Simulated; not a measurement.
Unnamed-code run on CoO (R3m, 4 atoms in the cell): self-consistent single point.

Computed with PBE (plane waves, PAW; the unnamed code).

The change in words: lattice scaled by 0.98; basis.ecutrho_ratio: default → 3. Reference geometry:
```xyz
4
Lattice="4.2387 2.1193 2.1193 2.1193 4.2387 2.1193 2.1193 2.1193 4.2387" Properties=species:S:1:pos:R:3 pbc="T T T"
Co     0.0289     0.0289     0.0289
Co     4.2387     4.2387     4.2387
O      2.1193     2.1193     2.1193
O      6.3580     6.3580     6.3580
```
Moments meant for the start (each program seeds them in its own way; μB, in the order of the atoms Co Co O O): 3.0 -3.0 0.0 0.0.

Reference input (self-consistent single point, DFT, PBE, plane waves, default PAW files): basis.ecutwfc = 420 eV; kpoints.mp_grid.grid = 8 8 8; hamiltonian.xc = pbe; hamiltonian.pseudopotentials = {kind: paw} (the program's default PAW files); magnetization.spin_polarized = true; scf.occupations.method = fermi_dirac; scf.occupations.width = 0.05 eV. This run's input differs from it in these lines:

Unnamed-code input:
```diff
@@ -3,5 +3,5 @@
   lattice:
-    - [4.238700, 2.119350, 2.119350]
-    - [2.119350, 4.238700, 2.119350]
-    - [2.119350, 2.119350, 4.238700]
+    - [4.153926, 2.076963, 2.076963]
+    - [2.076963, 4.153926, 2.076963]
+    - [2.076963, 2.076963, 4.153926]
   atoms:
@@ -13,2 +13,3 @@
   ecutwfc: 420.0
+  ecutrho_ratio: 3
 kpoints:
```

The program printed (abridged):

```
SCF iter   1: F=—  HF=-11382.562029 eV  |F-HF|=—  |Δ(HF+E_count)|=         —  Δρ=1.01e-1 (↑1.01e-1 ↓1.01e-1)  dr2=8.28e0  dr2_m=6.32e-1  M=0.002 μB ∫|m|=4.695 μB  β_m=0.30  ethr=3.10e-3  ⟨swp⟩=5.5  Hψ=15360  notcnv=0  defer=47
Mixer restart at iter 1: flushing history
all-band conjugate gradients solve this SCF's bands
preconditioner: auto → Kerker (q_TF=auto, 2.844 Å⁻¹)
   [... lines left out ...]
SCF iter  16: F=—  HF=-11384.438711 eV  |F-HF|=—  |Δ(HF+E_count)|=   1.19e-8  Δρ=1.12e-5 (↑1.12e-5 ↓7.33e-6)  dr2=6.91e-8  dr2_m=7.54e-9  M=0.001 μB ∫|m|=5.042 μB  β_m=0.98  ethr=1.02e-10  ⟨swp⟩=2.1  Hψ=5260  notcnv=0  defer=399
SCF iter  17: F=-11384.438711 eV  HF=-11384.438711 eV  |F-HF|=1.25e-8  |Δ(HF+E_count)|=   1.86e-9  Δρ=4.69e-6 (↑4.69e-6 ↓3.48e-6)  dr2=1.10e-8  dr2_m=9.39e-10  M=0.001 μB ∫|m|=5.042 μB  ethr=1.02e-10  ⟨swp⟩=7.2  Hψ=17711  notcnv=0
SCF 1 converged in 17 iterations: F = -11384.438711 eV  dr2 = 1.10e-8
Magnetization: 0.0007 μB (23.0003 up, 22.9997 down)
Absolute magnetization: 5.0428 μB (∫|ρ↑−ρ↓|, with the PAW one-centre terms)
Spin contamination: 2.4127 ħ² per cell (⟨S²⟩ above its minimum at these occupations)
Per-site moments (μB) at R_I (Å): [(2.320009900270582, 0.8452394496713536), (-2.3292485398188, 0.8567472375), (-0.01012781551931947, 0.8567472375), (0.010174469792816247, 0.8452394496713536)]
Free energy (F): -11384.438711 eV
Internal energy: -11384.379917 eV  (E = F + TS)
E sigma→0 (E₀):  -11384.409314 eV
Entropy (-TS):   -0.058794 eV (-14.699 meV/atom)
Fermi energy:    15.412134 eV
--- Forces (eV/Å), atoms counted from 1 ---
  atom   1  Co    -0.37549166    -0.37549166    -0.37549166
  atom   2  Co     0.17433015     0.17433015     0.17433015
   [... lines left out ...]
        4.407057       4.407057      11.355772
  P = ⅓ Tr σ = 11.3558 GPa (113.558 kbar)
  The stress holds the Pulay correction, which leaves out the density cutoff's part. Without it, at fixed plane waves, as pw.x and ABINIT print it …
settings of this run that can trade accuracy for cost: basis.ecutrho_ratio < 4. Do not mix this run's numbers with those of runs without the same settings …
```

The run converged in 17 iterations. Against the reference run the free energy rises by 16.4 meV/atom, the pressure goes from -1.14 to 11.36 GPa and the largest force goes from 0.544 to 0.650 eV/Å. The full log also holds: “WARN basis.ecutrho_ratio = 3 (ecutrho = 1260 eV) is below the records' recommended cutoff”.

The starting cell has typed, rounded lattice constants, without a prior relaxation at this level. Its lattice was rescaled by up to half a per cent. One atom was moved a little off its site on purpose. For this run, on top of that: lattice scaled by 0.98. The magnetic order is the one reached from the typed start; others were not searched systematically. The unnamed code's pressure includes its estimate of the finite-basis (Pulay) stress. Without the estimate this run gives 10.57 GPa. The density cutoff (1260 eV), not the plane-wave cutoff, lies below the one recommended for these files.
